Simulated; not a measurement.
**Amorphous germanium telluride (Ge$_{30}$Te$_{30}$)**

It comes from a melt-quench run on a machine-learned potential (CHGNet), relaxed afterwards by DFT. The hot cell started wider than the set density and was brought back towards it in steps. It is the lowest in DFT energy of 4 quenches. It is a model cell: composition and starting density were chosen by hand, and all elements were melted together. The geometry includes D3(BJ) dispersion.

Calculation: PBE-D3(BJ), scalar-relativistic without spin-orbit coupling, PAW (unnamed code default set, large-core Te) (plane waves to 420 eV). Geometry, pressure, stress and energy are those of the PBE run. Its sampling: a 2×2×2 Γ-centred mesh; Fermi-Dirac width 0.05 eV; no spin polarisation. So small a spacing is near the smearing width and the bands' dispersion over the mesh, so it is a value of this cell and mesh.

```yaml
number_of_atoms_in_the_cell: 60
Density (volume relaxed, with D3(BJ)): 5.79 g/cm³
volume_per_atom: 28.73 Å^3
Pressure on a 2×2×2 Γ-centred mesh: 0.8 kbar
Largest force and stress component on that mesh (the relaxation ran on one k-point at (1/4, 1/4, 1/4)): 0.18 eV/Å and 0.4 GPa
Energy relative to rhombohedral GeTe (lowest mix at this level among the phases computed, not always the ambient ones): 0.168 eV/atom
Gap on a 2×2×2 Γ-centred mesh (PBE): 0.20 eV
Gap at the zone centre (PBE): 0.34 eV
```

Cut-offs for bonds: Ge-Ge 2.85 Å, Ge-Te 3.08 Å, Te-Te 3.31 Å.

| Quantity | Value |
|---|---|
| Mean coordination of Ge | 3.63 (14 with 3, 13 with 4, 3 with 5) |
| Mean coordination of Te | 2.97 (6 with 2, 19 with 3, 5 with 4) |
| Mean Ge-Te bond | 2.801 Å (spread 0.098 Å, 85 counted) |
| Mean Ge-Ge bond | 2.620 Å (spread 0.099 Å, 12 counted) |

Its density started from a set value of 5.81 g/cm³. The simulated quench (nominally 42 K/ps over its main leg) is rapid and tends to freeze in more defects than a deposited or slowly cooled glass has. A cell of this size samples the disorder only roughly. The volume was free in the relaxation, at fixed shape. On a 2×2×2 Γ-centred mesh force components of up to 0.18 eV/Å stay, since the relaxation ran on one k-point at (1/4, 1/4, 1/4).
